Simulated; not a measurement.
Worked calculations on one periodic cell of amorphous Si$_{24}$O$_{48}$H$_{2}$: Si24O48H2, 74 atoms, volume 1098.4 Å³, made by a melt-quench on the CHGNet potential and relaxed with DFT. O atoms were pushed apart under 1.9 Å during the dynamics, to hinder bonds among them. It is a model cell: composition and starting density were chosen by hand, and all elements were melted together. Cycles of charging were run to anneal it. These are PBE, scalar-relativistic without spin-orbit coupling (plane waves to 420 eV, PAW) values and carry that method's errors. Sampling: a 2×2×2 Γ-centred mesh; Fermi-Dirac width 0.02 eV; no spin polarisation. Its volume was held where the quench left it, its shape was free, and it stands at a mean pressure of 1.6 GPa with stress components up to 1.6 GPa; the relaxation ran on the zone centre alone. Its density went from a set 2.18 to 2.18 g/cm³. The cell is small and was quenched far faster than a real film, so it is one sample of the glass.

**Question.** Count formal charges (Si +4, O -2, H +1). What does the count lead one to expect at the Fermi level, and what does the calculation give?

**Answer.** 24 × (+4) + 48 × (-2) + 2 × (+1) = +2. 2 electrons are left on cation states, in cation-cation bonds, defect levels or the conduction band. On this mesh the highest filled and lowest empty level lie 3.73 eV apart; localised defect or tail levels set that (at the zone centre the more localised edge state sits most on one Si atom with neighbours O 1.67 Å, O 1.71 Å), and the nearest spread-out levels lie 5.8 eV apart.

Four energies for an added electron at PBE on the zone centre alone (charged cells in a uniform background, spin-polarised): neutral at the neutral geometry -42602.143 eV; charged at the neutral geometry -42595.754 eV; charged and relaxed -42595.997 eV; neutral at the charged geometry -42601.418 eV.

**Question.** Find the two relaxation energies and their sum, the reorganisation energy.

**Answer.** On charging: -42595.754 − (-42595.997) = 0.243 eV. On discharging: -42601.418 − (-42602.143) = 0.725 eV. The sum is 0.968 eV. The carrier's level spreads over 3 of the 74 atoms' worth, so it counts as localised, most on one Si atom with neighbours O 1.67 Å, O 1.71 Å (neutral geometry). The values are uncorrected: the image energy of a point charge in this cell, 2.84 × 14.40 / (2 × 10.3) = 2.0 eV before screening, is screened by electrons alone at the fixed geometry and by ions too after relaxing, and the carrier can be spread before it relaxes, so the charging term can be off by up to that value times 1/ε∞, roughly half of it in silica, which is more than the charging term itself. The discharging term compares two neutral cells and holds no image energy, though its geometry comes from the charged cell. PBE's self-interaction favours spread-out carriers, so a hybrid can localise more.

Four energies for a hole at PBE on the zone centre alone (charged cells in a uniform background, spin-polarised): neutral at the neutral geometry -42602.143 eV; charged at the neutral geometry -42603.757 eV; charged and relaxed -42605.121 eV; neutral at the charged geometry -42600.344 eV.

**Question.** Find the two relaxation energies and their sum, the reorganisation energy.

**Answer.** On charging: -42603.757 − (-42605.121) = 1.364 eV. On discharging: -42600.344 − (-42602.143) = 1.799 eV. The sum is 3.163 eV. The carrier's level spreads over 3 of the 74 atoms' worth, so it counts as localised, most on one Si atom with neighbours O 1.67 Å, O 1.71 Å (neutral geometry). The values are uncorrected: the image energy of a point charge in this cell, 2.84 × 14.40 / (2 × 10.3) = 2.0 eV before screening, is screened by electrons alone at the fixed geometry and by ions too after relaxing, and the carrier can be spread before it relaxes, so the charging term can be off by up to that value times 1/ε∞, roughly half of it in silica. The discharging term compares two neutral cells and holds no image energy, though its geometry comes from the charged cell. PBE's self-interaction favours spread-out carriers, so a hybrid can localise more.
